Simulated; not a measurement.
# Do energy and pressure agree? Two volumes of Re (P-3m1, 2 atoms in the cell)

```
CELL_PARAMETERS angstrom
      1.37310    -2.37828     0.00000
      1.37310     2.37828     0.00000
      0.00000     0.00000     4.43770
ATOMIC_POSITIONS crystal
  Re 0.33333 0.66667 0.26127
  Re 0.66667 0.33333 0.75000
```

Level of theory: PBE (plane waves, PAW).

Settings: basis.ecutwfc = 74.2 Ry; kpoints.mp_grid.grid = 14 14 8; hamiltonian.xc = pbe; hamiltonian.pseudopotentials = {kind: paw} (the program's default PAW files); scf.occupations.method = gaussian; scf.occupations.width = 0.0073 Ry. This cutoff ends a ladder whose last two steps agree within 1 meV/atom.

The second cell is the first with its lattice scaled by 0.98, at the same fractional positions.

The starting cell has typed, rounded lattice constants, without a prior relaxation at this level. Its lattice was rescaled by up to half a per cent. One atom was moved a little off its site on purpose. Spin polarisation is off. The program's pressure includes its estimate of the finite-basis (Pulay) stress.

| cell | volume (Å³/atom) | pressure (GPa) | F less the first cell's (meV/atom) |
|---|---|---|---|
| first | 14.4918 | 12.69 | 0.00 |
| second | 13.6396 | 41.63 | ? |

### Question
Estimate the energy of the second cell from the pressures, and the bulk modulus between the two volumes.

### Answer
With P = −dF/dV, the trapezoid gives ΔF ≈ −(P₁ + P₂)/2 · ΔV = −(27.160 GPa) · (-0.8522 Å³) = 144.46 meV/atom (1 eV/Å³ = 160.22 GPa). The modulus at fixed fractional positions is B = −ΔP/Δln V = 478 GPa, a mean over the interval; zero pressure lies outside it, so this is not the modulus at equilibrium. P(V) is curved, so the trapezoid lies high by about |ΔV|³·B·(1 + B′)/(12·V̄²) = 3.88 meV/atom for an assumed B′ = 4, which leaves 140.58 meV/atom. The runs gave 140.58 meV/atom, a miss of 0.00 meV/atom. Cases were kept where this miss is small, so the page shows the method and is no test of it.

Left out of this page: 15 runs of the series outside the window shown, repeating another row's setting, or not comparable.

Keys are those of the program.
